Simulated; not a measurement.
## Hypothetical R-3m CuF2 under a change: two layers a cell, second turned by 180° and not shifted, start P6_3/mmc

The parent structure is CuF2 in the CdCl2 type structure (space group R-3m, No. 166; a = 3.150 Å, c = 11.676 Å (hexagonal axes); ferromagnetic; a hypothetical phase, not in the database extracts checked; layered, stacked along the Cartesian z axis).

The change: the layers are restacked (two layers a cell, second turned by 180° and not shifted, start P6_3/mmc; a/√3 is a third of the long diagonal of a hexagonal layer's cell, and shifts in brackets are in units of the in-plane vectors) and relaxed.

Calculations: r2SCAN+rVV10 (PAW, spin-orbit coupling left out). Γ-centred 17×17×5 mesh, Fermi–Dirac width 0.05 eV, for the changed cell.

The volume per atom grows by 2.06 Å³ to 13.21 Å³ and the density shrinks by 0.79 g/cm³ to 4.25 g/cm³. The shortest interatomic distance shrinks by 0.67 pm to 202.0 pm and the energy grows by 0.04 eV/atom (to 0.01 eV only: unlike meshes or grids). The band gap is still zero and the magnetic state stays ferromagnetic. The largest site moment stays essentially unchanged (0.76 μB against 0.77 μB in the parent).

Final structure:

```yaml
crystal:
  lattice:
    - [3.11093, 0.00000, 0.00000]
    - [-1.55546, 2.69414, 0.00000]
    - [0.00000, 0.00000, 9.45719]
  atoms:
    - { symbol: F, position: [0.66667, 0.33333, 0.40232] }
    - { symbol: Cu, position: [0.00000, 0.00000, 0.50000] }
    - { symbol: F, position: [0.33333, 0.66667, 0.59768] }
    - { symbol: F, position: [0.33333, 0.66667, 0.90232] }
    - { symbol: Cu, position: [0.00000, 0.00000, 0.00000] }
    - { symbol: F, position: [0.66667, 0.33333, 0.09768] }
```

Cost of the whole job for the changed cell (relaxation, final SCF and bands): roughly 9 core-minutes.

No phonon test of stability was made. No Hubbard U is applied and the magnetic state is the run's own (CuF2 ferromagnetic); cells with one Cu per layer can't hold antiferromagnetic order within the layers, so gaps and moments can be off. In both structures symmetry keeps all six Cu–F bonds equal, which rules out the Jahn–Teller distortion usual for Cu²⁺; the zero gap and the energies hold for these undistorted structures only.
